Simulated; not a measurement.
## What isotropic strain −1.00 % does to SiC

Start from SiC in the zinc blende structure (space group F-43m, No. 216; a = 4.357 Å).

Perturbation: every lattice vector is shortened by 1.00 %, atoms relaxed at fixed cell.

Computed with plane-wave PAW DFT at the PBEsol level (unnamed code 420 eV), scalar-relativistic without spin-orbit coupling. k-mesh 13×13×13 (Γ-centred); smearing 0.05 eV (Fermi–Dirac).

The volume per atom falls by 0.31 Å³ to 10.03 Å³ and the space group remains F-43m (No. 216). The shortest interatomic distance drops by 0.019 Å, from 1.887 Å to 1.868 Å and the energy goes up by 6.6 meV/atom. The pressure goes up by 7.084 GPa to 7.08 GPa and the band gap decreases by 0.028 eV to 1.22 eV. The gap character is still indirect, Γ → X and the mean gap deformation potential ΔEg/Δln V comes out as +0.9 eV.

Final structure:

```xyz
2
Lattice="0.0000 2.1566 2.1566 2.1566 0.0000 2.1566 2.1566 2.1566 0.0000" Properties=species:S:1:pos:R:3 pbc="T T T"
Si     0.0000     0.0000     0.0000
C      1.0783     1.0783     1.0783
```

Cost of the whole job for the changed cell (relaxation, final SCF and bands): around 5 core-seconds (rough).

Whether these cells are dynamically stable was not tested.
